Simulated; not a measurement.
The reference is NbAs (space group I4_1md, No. 109; a = 3.4733 Å, c = 11.7479 Å).

(Cell as relaxed with PBE.)

Levels (PAW, earlier PAW set): PBE (420 eV, no SOC); PBEsol (420 eV, no spin-orbit coupling).

Each level relaxes its own structure.

| base | PBE | PBEsol |
|---|---|---|
| volume per atom | 17.72 Å³ | 17.14 Å³ |
| lattice parameter a | 3.473 Å | 3.439 Å |
| band gap | zero | zero |

It is then changed as follows: full substitution As → In, then cell and atoms are relaxed.

```csv
quantity,PBE,PBEsol
shortest interatomic distance,2.958 Å,?
space group,I4_1/amd (No. 141),?
```

Problem. Given the PBE results, estimate those of PBEsol.

Solution. 
- shortest interatomic distance, PBEsol: 2.918 Å
- space group, PBEsol: I4_1/amd (No. 141)

PBE's shortest interatomic distance lies 0.040 Å above PBEsol's (1.4 %); the two agree on the space group. Neither level is exact; PBEsol is the comparison here, not a measurement.

No phonon test of stability was made. As relaxed here, NbIn is a hypothetical phase, not in the database extracts checked. All final runs are without spin polarisation. A zero or small gap of NbAs can be the functional's error rather than a property of the material.
